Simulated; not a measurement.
# What each level gives and costs: Be2C (Fm-3m, 3 atoms in the cell)

```yaml
crystal:
  lattice:
    - [0.00000, 2.17977, 2.17977]
    - [2.17977, 0.00000, 2.17977]
    - [2.17977, 2.17977, 0.00000]
  atoms:
    - { symbol: Be, position: [0.75000, 0.75000, 0.75000] }
    - { symbol: Be, position: [0.25000, 0.25000, 0.25000] }
    - { symbol: C, position: [0.00000, 0.00000, 0.00000] }
```

Program: an electronic-structure code, default PAW files made with PBE; each row names its functional.

Base settings: basis.ecutwfc = 420 eV; kpoints.mp_grid.grid = 11 11 11; hamiltonian.xc = hse06; hamiltonian.pseudopotentials = {kind: paw} (the program's default PAW files); scf.occupations.method = fixed.

Differences are taken from HSE06, a reference of convenience: it is no measurement, and no ranking of the functionals follows.

Core times come from one kind of shared machine and are given to one figure; runs under 30 s give none.

The starting cell comes from a database of computed structures (which also holds hypothetical and non-ambient phases and stackings), without a prior relaxation at this level. Its lattice was rescaled by a random factor within 2.5 % of one. In the base run, with a pressure of about -7 GPa the cell is away from its equilibrium volume at this level. The program's pressure includes its estimate of the finite-basis (Pulay) stress. Another mesh or the band path of this cell gives a smaller gap, so this value is not converged in the mesh.

| level | gap on the mesh less reference (eV) | pressure less reference (GPa) | core time / reference (rough) |
|---|---|---|---|
| PBE | -0.739 | 3.22 | – |
| PBE0 | 0.682 | -0.04 | 0.9 |
| HSE06 | 0.000 | 0.00 | 1 |

PBE ran in under 30 s, against roughly 100 s for HSE06.

Keys are those of the program.
